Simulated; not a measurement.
Worked example: self-consistent single point of LaOF (P4/nmm, 6 atoms in the cell) in the unnamed code

Computed with PBEsol, PAW files made with PBE (plane waves; the unnamed code).

Input:

Unnamed-code input:
```yaml
crystal:
  lattice:
    - [3.97361300, 0.00000000, 0.00000000]
    - [0.00000000, 3.97361300, 0.00000000]
    - [0.00000000, 0.00000000, 5.67729300]
  atoms:
    - { symbol: La, position: [0.50000000, 0.00000000, 0.71571000] }
    - { symbol: La, position: [0.00000000, 0.50000000, 0.28429000] }
    - { symbol: O, position: [0.00000000, 0.00000000, 0.50000000] }
    - { symbol: O, position: [0.50000000, 0.50000000, 0.50000000] }
    - { symbol: F, position: [0.50000000, 0.50000000, 0.00000000] }
    - { symbol: F, position: [0.00000000, 0.00000000, 0.00000000] }
basis:
  ecutwfc: 30.9 Ry
kpoints:
  mp_grid: { grid: [8, 8, 5] }
hamiltonian:
  xc: pbesol
  pseudopotentials: { paw: { folder: ./paw }, kind: paw }
scf:
  occupations: { method: fixed }
output:
  forces: true
  eigenvalues: true
  stress: true
```

Output (repeated stretches shortened):

```
Pseudopotentials: kind: paw
Pseudopotential: La, paw, valence charge 11
Pseudopotential: O, paw, valence charge 6
Pseudopotential: F, paw, valence charge 7
Crystal: 6 atoms, lattice volume = 89.642 Å³
Basis set: ecut = 420.4159175005146 eV, 1763 PW (Γ), exchange–correlation on 54×54×80 points (8 copies of the dense FFT grid, shifted against one another)
Bands: 30, of which v1, the nominal top of the filled ones, is band 24 counted from 1 (23 counted from 0)
Symmetry: 16 space group operations
Space group: P4/nmm (ITA 129), of the structure as read, at distance tolerance 4.5e-5 Å
k-points: 45 of 320
PAW frozen core: La, regenerated for the run's functional, and the local potential with it
PAW frozen core: O, regenerated for the run's functional, and the local potential with it
PAW frozen core: F, regenerated for the run's functional, and the local potential with it
Initial density: superposition of atomic densities (chi_scale 0.1, normalization cell, long waves kept (reshape's long-wave potential 0.11 eV rms))
Initial wavefunctions: pseudopotential atomic-orbital guess
Eigensolver: davidson
Functional: x = pbesol(κ = 0.804, μ = 0.12345679012345678), c = pbesol(β = 0.046)
SCF iter   1: F=—  HF=-15073.293246 eV  |F-HF|=—  |Δ(HF+E_count)|=         —  Δρ=3.99e-1  dr2=2.04e2  ethr=3.10e-3  ⟨swp⟩=4.0  Hψ=5154  notcnv=0  defer=86
all-band conjugate gradients solve this SCF's bands
WARN: iter 1: σ=0 fill of 24 bands saw a band overlap (occupied 11.1743 eV > unoccupied 10.9626 eV) — on an unconverged iterate often a transient of an (band_overlap_at_count)
preconditioner: auto → Resta (q_TF=auto, 2.459 Å⁻¹)
SCF iter   2: F=—  HF=-15070.155360 eV  |F-HF|=—  |Δ(HF+E_count)|=    3.14e0  Δρ=2.61e-1  dr2=3.63e1  ethr=3.10e-3  ⟨swp⟩=8.0  Hψ=9382  notcnv=0  defer=185
SCF iter   3: F=—  HF=-15060.220003 eV  |F-HF|=—  |Δ(HF+E_count)|=    9.94e0  Δρ=1.03e-1  dr2=7.03e0  ethr=3.10e-3  ⟨swp⟩=4.7  Hψ=3907  notcnv=0  defer=170
SCF iter   4: F=—  HF=-15058.110179 eV  |F-HF|=—  |Δ(HF+E_count)|=    2.11e0  Δρ=1.64e-2  dr2=3.59e-1  ethr=3.10e-3  ⟨swp⟩=7.1  Hψ=4824  notcnv=0  defer=173
SCF iter   5: F=—  HF=-15058.086386 eV  |F-HF|=—  |Δ(HF+E_count)|=   2.38e-2  Δρ=1.23e-2  dr2=2.05e-1  ethr=7.47e-4  ⟨swp⟩=6.7  Hψ=3462  notcnv=0  defer=175
SCF iter   6: F=—  HF=-15058.076883 eV  |F-HF|=—  |Δ(HF+E_count)|=   9.50e-3  Δρ=1.12e-2  dr2=1.42e-1  ethr=4.27e-4  ⟨swp⟩=3.0  Hψ=1903  notcnv=0  defer=174
SCF iter   7: F=—  HF=-15058.044591 eV  |F-HF|=—  |Δ(HF+E_count)|=   3.23e-2  Δρ=5.56e-3  dr2=3.68e-2  ethr=2.96e-4  ⟨swp⟩=6.0  Hψ=2837  notcnv=0  defer=169
SCF iter   8: F=—  HF=-15058.037215 eV  |F-HF|=—  |Δ(HF+E_count)|=   7.38e-3  Δρ=2.80e-3  dr2=1.10e-2  ethr=7.68e-5  ⟨swp⟩=4.8  Hψ=2276  notcnv=0  defer=178
SCF iter   9: F=—  HF=-15058.033758 eV  |F-HF|=—  |Δ(HF+E_count)|=   3.46e-3  Δρ=1.10e-3  dr2=1.60e-3  ethr=2.28e-5  ⟨swp⟩=6.3  Hψ=2623  notcnv=0  defer=179
SCF iter  10: F=—  HF=-15058.033216 eV  |F-HF|=—  |Δ(HF+E_count)|=   5.43e-4  Δρ=7.13e-5  dr2=5.27e-6  ethr=3.33e-6  ⟨swp⟩=5.8  Hψ=2660  notcnv=0  defer=179
SCF iter  11: F=—  HF=-15058.033176 eV  |F-HF|=—  |Δ(HF+E_count)|=   4.01e-5  Δρ=1.46e-5  dr2=2.05e-7  ethr=1.10e-8  ⟨swp⟩=2.1  Hψ=2486  notcnv=0  defer=178
SCF iter  12: F=-15058.033176 eV  HF=-15058.033176 eV  |F-HF|=2.50e-9  |Δ(HF+E_count)|=   7.57e-7  Δρ=3.95e-6  dr2=1.09e-8  ethr=2.08e-10  ⟨swp⟩=22.5  Hψ=11634  notcnv=0
SCF 1 converged in 12 iterations: F = -15058.033176 eV  dr2 = 1.09e-8
SCF converged after 12 iterations
Free energy (F): -15058.033176 eV
Harris-Foulkes:  -15058.033176 eV  (|F-HF|=2.50e-9)
Internal energy: -15058.033176 eV  (E = F + TS)
E sigma→0 (E₀):  -15058.033176 eV
Fermi energy:    8.808826 eV
--- Per-component energies (eV) ---
  E_band       = -55.113597
  E_kinetic    = 1114.649412
  E_local      = -2333.103454  (includes V_loc(G=0)·N_el)
  E_nonlocal   = 457.807812
  E_hartree    = 880.611027
  E_xc         = -582.624662
  E_vxc        = -674.187359  (∫ρ·V_xc dr)
  E_paw        = -11368.552782  (= ΣΔE_a)
  E_vpaw       = -381.502257  (= ΣTr[D̂ρ^β])
  E_aug_tail   = 0.002927  (compensation charges beyond the density's cutoff)
  E_ewald      = -3227.316990
  E_core_change = 0.493534  (= ΣΔE_core)
  E_smearing   = -0.000000  (= −TS)
  E_closure    = 0.000000  (closes the sum)
  Σ components = -15058.033176   (vs F -15058.033176, Δ=0.00e0)
--- Forces (eV/Å), atoms counted from 1 ---
  atom   1  La    -0.00000000     0.00000000     0.53511359
  atom   2  La     0.00000000     0.00000000    -0.53511359
  atom   3  O      0.00000000     0.00000000    -0.00000000
  atom   4  O     -0.00000000     0.00000000     0.00000000
  atom   5  F      0.00000000     0.00000000     0.00000000
  atom   6  F     -0.00000000     0.00000000     0.00000000
  max |Σ_I F_I| component: 1.04e-16 eV/Å
--- Stress (GPa, compression-positive) ---
        7.328438       0.000000       0.000000
        0.000000       7.328438       0.000000
        0.000000       0.000000       7.092244
  P = ⅓ Tr σ = 7.2497 GPa (72.497 kbar)
  The stress holds the Pulay correction. Without it, at fixed plane waves, as pw.x and ABINIT print it: P = 6.9226 GPa
--- Band table (eV; the first three rows and the last of 45) ---
  k-point 0: bands = ["-20.6134", "-20.2457", "-13.3099", "-12.8573", "-7.9522", "-6.6489", "-4.5690", "-4.5690", "-3.8930", "-3.8640", "-3.8640", "-2.1400", "4.3040", "4.3040", "4.4657", "4.5075", "5.9459", "5.9459", "7.2706", "7.4506", "7.4506", [...]
  k-point 1: bands = ["-20.5886", "-20.2738", "-13.2977", "-12.8565", "-7.9858", "-6.6548", "-4.5316", "-4.5316", "-3.9111", "-3.9111", "-3.7995", "-2.2258", "4.3852", "4.3852", "4.6189", "4.6654", "5.8558", "5.8558", "7.0311", "7.2776", "7.4099", [...]
  k-point 2: bands = ["-20.5350", "-20.3329", "-13.2778", "-12.8553", "-8.0393", "-6.6643", "-4.4555", "-4.4555", "-4.0027", "-4.0027", "-3.6264", "-2.3871", "4.5432", "4.5432", "4.9386", "5.0023", "5.6784", "5.6784", "6.5694", "6.8126", "7.3704", [...]
  k-point 44: bands = ["-20.2662", "-20.2662", "-13.1997", "-13.1997", "-8.4948", "-8.4948", "-4.5367", "-4.5367", "-4.0789", "-4.0789", "-2.1139", "-2.1139", "4.5439", "4.5439", "5.5077", "5.5077", "6.0409", "6.0409", "7.0610", "7.0610", "8.1260", [...]
```

The run converged in 12 iterations.

The starting cell comes from a database of computed structures (which also holds hypothetical and non-ambient phases and stackings), without a prior relaxation at this level. Its lattice was rescaled by a random factor within 2.5 % of one. With a pressure of about 7 GPa the cell is away from its equilibrium volume at this level. The unnamed code's pressure includes its estimate of the finite-basis (Pulay) stress.
